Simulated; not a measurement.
**BaAg2GeS4: response to strain**

Take BaAg₂GeS₄ (space group I-42m, No. 121; a = 6.7264 Å, c = 8.0504 Å) as the base. Axes: x, y, z lie along a, b, c of the conventional cell.

Strains are applied to the cell and any free atomic positions relax.

Computed with PBEsol (plane waves to 420 eV, PAW, spin-orbit coupling left out).

Notes on the quantities. energy relative to the base: free energy F.

```tsv
variant	electron mass	band gap	volume per atom	energy relative to the base
base	0.26 mₑ along c, 0.18 mₑ across (at Γ)	0.48 eV	22.76 Å³	0 meV/atom
uniaxial strain ε_zz = −3.00 %	0.28 mₑ along z, 0.18 mₑ across (at Γ)	(withheld)	22.08 Å³	(withheld)
uniaxial strain ε_zz = −2.25 %	0.28 mₑ along z, 0.18 mₑ across (at Γ)	(withheld)	22.25 Å³	+1.9 meV/atom
uniaxial strain ε_zz = −1.50 %	0.27 mₑ along z, 0.18 mₑ across (at Γ)	(withheld)	22.42 Å³	+0.8 meV/atom
uniaxial strain ε_zz = −0.75 %	0.27 mₑ along z, 0.18 mₑ across (at Γ)	0.46 eV	22.59 Å³	+0.2 meV/atom
```

**Question.** Fill in the withheld entries from the trend.

**Answer.** 
- uniaxial strain ε_zz = −3.00 %, band gap: 0.41 eV
- uniaxial strain ε_zz = −3.00 %, energy relative to the base: +3.5 meV/atom
- uniaxial strain ε_zz = −2.25 %, band gap: 0.43 eV
- uniaxial strain ε_zz = −1.50 %, band gap: 0.45 eV

Masses are band curvatures over ±0.01 Å⁻¹ around the edge. Stability against distortions was not tested.

The program is a quantum-chemistry and plane-wave code.
